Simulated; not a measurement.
**Pressure series in TaS2**

Take TaS$_{2}$ in the CdI2 type structure (space group P-3m1, No. 164; a = 3.366 Å, c = 5.954 Å; layered, stacked along the Cartesian z axis) as the base.

Cell and atoms are relaxed at each pressure.

Method: r2SCAN+rVV10, PAW, cutoff 500 eV, spin-orbit coupling left out.

Two rows of this table had their results exchanged by mistake.

```csv
pressure,volume per atom (Å³),shortest distance (Å),band gap
pressure −1 GPa,20.14,2.471,zero
pressure 1.8 GPa,18.72,2.460,zero
pressure 4.2 GPa,18.02,2.451,zero
pressure 9 GPa,17.04,2.436,zero
pressure 18 GPa,13.67,2.362,zero
pressure 30 GPa,14.68,2.387,zero
pressure 45 GPa,15.81,2.412,zero
pressure 60 GPa,12.91,2.342,zero
```

**Question.** Which two?

**Answer.** The rows for pressure 18 GPa and pressure 45 GPa: the volume has to fall steadily with pressure, so 15.81 Å³ belongs to pressure 18 GPa and 13.67 Å³ to pressure 45 GPa.

Load acts through the strain it causes; cell and atoms are relaxed under it. No phonon test of stability was made. Competing high-pressure phases were not computed. The final runs are not spin-polarised. An odd electron count without spin: TaS2.
